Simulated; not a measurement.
## MgB2 (P6/mmm): the defect B vacancy

All values below come from PBE, PAW (plane waves to 420 eV). Set-up: 108-site cell; 4×4×4 shifted k-points; start: the B site; finite-size errors of tenths of an eV; the relaxation kept the symmetry of the starting site; flagged in the runs: a host that isn't quite at rest in this cell.

Neighbours after relaxation, in Å: of the emptied site: B 1.99, B 2.00, B 2.00.

Formation energies E_f are those of the neutral cell. Chemical conditions: B-richest allowed (Δμ(B) = -0.15 eV, bounded by MgB4 (Pnma); only phases computed here count, gases as isolated molecules at 0 K); Mg-rich (Δμ(B) = -0.20 eV; only phases computed here count, gases as isolated molecules at 0 K). Reference phases: B: alpha boron.

```json
[
 {"charge": "0", "moment (μB)": "not spin-polarised", "largest move off a lattice site (Å)": "0.22", "E_f, B-richest allowed (eV)": "1.60", "E_f, Mg-rich (eV)": "1.56"}
]
```

Flagged in the runs: a host that isn't quite at rest in this cell.

All states together cost about 30 core-minutes (a rough figure).
